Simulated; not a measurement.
Element substitutions in MgS

Consider MgS in the rock salt structure (space group Fm-3m, No. 225).

MgS has the cubic space group Fm-3m (No. 225), the rock salt structure, Pearson symbol cF8. Lattice parameters: a = b = c = 5.2297 Å, α = β = γ = 90.00°. S on 4a has 6 Mg at 2.615 Å (octahedral). Mg on 4b is surrounded by 6 S at 2.615 Å (octahedral). (Neighbours: up to the widest gap in distance over summed covalent radii, below 1.35, at either atom; cation-cation and far metal-metal contacts left out.)
(The calculation used a cell of 2 atoms; values per cell refer to that cell.)

Each row replaces one element on all its sites; cell and atoms are relaxed.

Computed with PBE (PAW; 420 eV plane waves; without spin-orbit coupling).

```csv
change,band gap,shortest interatomic distance
base,2.76 eV,2.615 Å
S → O,4.46 eV,2.127 Å
Mg → Ca,2.38 eV,2.856 Å
S → C,zero,2.311 Å
```

Whether these cells are dynamically stable was not tested. As relaxed here, MgC is a hypothetical phase, not in the database extracts checked. All final runs are without spin polarisation.
